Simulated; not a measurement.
We look at the energy of the reaction as written. Reaction: 1/2 cell B → cell A. Negative: the products are lower in energy.

Cell A: a sheet of composition Ge, 1 atom, square cell of 2.56 Å (6.6 Å²), symmetry P4/mmm, 0.0 Å thick under 16 Å of vacuum, in-plane vectors relaxed; planes from bottom to top: Ge; a model cell; spin state with PBE: run without spin, k-point mesh 14×14×1.
```yaml
crystal:
  lattice:
    - [2.56241, 0.00000, 0.00000]
    - [0.00000, 2.56241, 0.00000]
    - [0.00000, 0.00000, 16.00000]
  atoms:
    - { symbol: Ge, position: [0.00000, 0.00000, 0.50000] }
```

Cell B: a sheet of composition Ge2 laid out as a (111) plane of Ge (diamond, Fd-3m), 2 atoms, hexagonal cell of 4.07 Å (14.4 Å²), symmetry P-3m1, 0.7 Å thick under 16 Å of vacuum, in-plane vectors held at the crystal's; planes from bottom to top: Ge × 2; all atoms within 0.5 Å of the crystal's sites, so no reconstruction, which faces of such crystals often take at lower energy; a model cell; spin state with PBE: run without spin, k-point mesh 8×8×1.
```
CELL_PARAMETERS angstrom
      4.07419     0.00000     0.00000
     -2.03709     3.52835     0.00000
      0.00000     0.00000    16.69241
ATOMIC_POSITIONS crystal
  Ge 0.33333 0.66667 0.52005
  Ge 0.66667 0.33333 0.47995
```

All numbers come from an electronic-structure code, plane waves with PAW, its PAW set soft_1, cutoff 420 eV, 500 eV for r2SCAN. The structures are at rest with PBE, within the held lattices; other levels are single points on them. Neutral cells; Fermi-Dirac smearing of at most 0.05 eV in the solids, energies taken to zero width. The lattices are those relaxed with PBE or held as stated, so at other levels the solids can be strained, which adds to the spread. A dispersion term (D3(BJ), or D4 for r2SCAN) was computed beside these levels and is taken off wherever the name lacks it. No zero-point or thermal terms. The cells' k-point meshes differ in density, so the last digit is unsettled. Cell A has symmetry P4/mmm and got no random move, so less symmetric positions, which may lie lower, weren't tried. Cell B has symmetry P-3m1 and got no random move, so less symmetric positions, which may lie lower, weren't tried.

Question: What value does r2SCAN give?

Answer: 0.30 eV, for 1/2 cell B → cell A.

Question: List the value at the remaining levels and say how far they part.

Answer: 
| Level | value (eV) | less r2SCAN |
|---|---|---|
| PBE | 0.24 | -0.06 |

The two levels part by about 0.06 eV, and both put cell B lower in energy per atom.
